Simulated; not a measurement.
## La2O3 with two functionals, pressure 4.5 GPa

Start from La$_{2}$O$_{3}$ (space group P-3m1, No. 164; a = 3.9403 Å, c = 6.1880 Å).

(Cell as relaxed with PBE.)

Levels (PAW): PBE (420 eV, no spin-orbit coupling); r2SCAN (500 eV, without spin-orbit coupling).

Each level relaxes its own structure.

```json
[
 {"base": "volume per atom", "PBE": "16.64 Å³", "r2SCAN": "16.43 Å³"},
 {"base": "lattice parameter a", "PBE": "3.940 Å", "r2SCAN": "3.935 Å"},
 {"base": "band gap", "PBE": "3.83 eV", "r2SCAN": "4.23 eV"}
]
```

Now apply this change: cell and atoms relaxed at a pressure of 4.5 GPa.

```tsv
quantity	PBE	r2SCAN
mean gap deformation potential ΔEg/Δln V	-0.8 eV	(withheld)
gap character	indirect, L → M	(withheld)
volume per atom	16.01 Å³	(withheld)
smallest direct gap	3.97 eV	(withheld)
```

**Question.** Predict the r2SCAN column.

**Answer.** 
- mean gap deformation potential ΔEg/Δln V, r2SCAN: -0.1 eV
- gap character, r2SCAN: indirect, L → K
- volume per atom, r2SCAN: 15.84 Å³
- smallest direct gap, r2SCAN: 4.34 eV

PBE's mean gap deformation potential ΔEg/Δln V lies 0.7 eV below r2SCAN's; they disagree on the gap character; PBE's volume per atom lies 0.17 Å³ above r2SCAN's (1.1 %); PBE's smallest direct gap lies 0.377 eV below r2SCAN's. Neither level is exact; r2SCAN is the comparison here, not a measurement.

Load acts through the strain it causes; cell and atoms are relaxed under it. Stability against distortions was not tested.
